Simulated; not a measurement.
Cell of GaSb/InAs zinc blende (001) superlattice Ga7In5As6Sb6 on GaSb, with like interfaces, relaxed at this level with a, b, angles of the cell held:

```yaml
crystal:
  lattice:
    - [4.39963, 0.00000, 0.00000]
    - [0.00000, 4.39963, 0.00000]
    - [0.00000, 0.00000, 36.65672]
  atoms:
    - { symbol: Ga, position: [0.00000, 0.00000, 0.99729] }
    - { symbol: Sb, position: [0.50000, 0.00000, 0.03961] }
    - { symbol: Ga, position: [0.50000, 0.50000, 0.08170] }
    - { symbol: Sb, position: [0.00000, 0.50000, 0.12408] }
    - { symbol: Ga, position: [0.00000, 0.00000, 0.16632] }
    - { symbol: Sb, position: [0.50000, 0.00000, 0.20865] }
    - { symbol: Ga, position: [0.50000, 0.50000, 0.25094] }
    - { symbol: Sb, position: [0.00000, 0.50000, 0.29324] }
    - { symbol: Ga, position: [0.00000, 0.00000, 0.33557] }
    - { symbol: Sb, position: [0.50000, 0.00000, 0.37780] }
    - { symbol: Ga, position: [0.50000, 0.50000, 0.42018] }
    - { symbol: Sb, position: [0.00000, 0.50000, 0.46228] }
    - { symbol: Ga, position: [0.00000, 0.00000, 0.50459] }
    - { symbol: As, position: [0.50000, 0.00000, 0.54094] }
    - { symbol: In, position: [0.50000, 0.50000, 0.58331] }
    - { symbol: As, position: [0.00000, 0.50000, 0.62515] }
    - { symbol: In, position: [0.00000, 0.00000, 0.66712] }
    - { symbol: As, position: [0.50000, 0.00000, 0.70901] }
    - { symbol: In, position: [0.50000, 0.50000, 0.75094] }
    - { symbol: As, position: [0.00000, 0.50000, 0.79287] }
    - { symbol: In, position: [0.00000, 0.00000, 0.83477] }
    - { symbol: As, position: [0.50000, 0.00000, 0.87674] }
    - { symbol: In, position: [0.50000, 0.50000, 0.91857] }
    - { symbol: As, position: [0.00000, 0.50000, 0.96095] }
```

Method: PBE (plane waves to 420 eV, PAW). Scalar-relativistic, without spin–orbit coupling. Its k-point mesh 7×7×1, Fermi–Dirac width 0.01 eV.

Q: Give the plane-averaged electrostatic potential energy of an electron along the normal (the smooth PAW potential), about its mean over the cell.

A: 
```
z (Å) | V (eV)
    0.000 | ################# 0.40
    0.440 | ################# 0.36
    0.880 | ############ -0.31
    1.173 | ######## -0.87
    1.613 | ####### -1.00
    2.053 | ############ -0.30
    2.493 | ################ 0.32
    2.933 | ################# 0.35
    3.226 | ################# 0.38
    3.666 | ############### 0.16
    4.106 | ########## -0.61
    4.545 | ###### -1.08
    4.985 | ########## -0.64
    5.279 | ############## -0.09
    5.718 | ################# 0.38
    6.158 | ################# 0.34
    6.598 | ################# 0.34
    7.038 | ############ -0.28
    7.331 | ######## -0.85
    7.771 | ####### -1.05
    8.211 | ########### -0.38
    8.651 | ################ 0.28
    9.091 | ################# 0.34
    9.384 | ################# 0.35
    9.824 | ################ 0.19
   10.264 | ########## -0.54
   10.704 | ###### -1.09
   11.144 | ######### -0.72
   11.437 | ############# -0.14
   11.877 | ################# 0.38
   12.317 | ################# 0.33
   12.757 | ################# 0.35
   13.196 | ############# -0.21
   13.490 | ######### -0.78
   13.930 | ###### -1.06
   14.369 | ########### -0.44
   14.809 | ################ 0.27
   15.249 | ################# 0.37
   15.542 | ################# 0.36
   15.982 | ################ 0.23
   16.422 | ########### -0.45
   16.862 | ####### -1.04
   17.302 | ######### -0.75
   17.595 | ############# -0.16
   18.035 | ################# 0.42
   18.475 | ################# 0.39
   18.915 | ############### 0.16
   19.208 | ############### 0.07
   19.648 | ########################### 1.82
   20.088 | ########################### 1.70
   20.528 | ################# 0.34
   20.968 | ###### -1.11
   21.261 |  -1.92
   21.701 | ### -1.47
   22.141 | ############## 0.04
   22.581 | ######################### 1.51
   23.020 | ############################## 2.19
   23.314 | ######################## 1.30
   23.754 | ############## -0.09
   24.193 | ## -1.63
   24.633 | # -1.82
   25.073 | ############ -0.34
   25.366 | ################## 0.52
   25.806 | ############################# 2.02
   26.246 | ########################### 1.81
   26.686 | ################ 0.31
   27.126 | ###### -1.15
   27.419 |  -1.92
   27.859 | #### -1.41
   28.299 | ############### 0.11
   28.739 | ########################## 1.57
   29.179 | ############################## 2.17
   29.472 | ####################### 1.26
   29.912 | ############# -0.14
   30.352 | ## -1.67
   30.792 | # -1.79
   31.232 | ############ -0.29
   31.525 | ################## 0.57
   31.965 | ############################# 2.04
   32.405 | ########################### 1.76
   32.844 | ################ 0.24
   33.284 | ##### -1.23
   33.578 |  -1.96
   34.017 | #### -1.37
   34.457 | ############### 0.15
   34.897 | ######################### 1.48
   35.337 | ############################# 2.00
   35.630 | ##################### 0.93
   36.070 | ############### 0.05
   36.510 | ################# 0.38
```
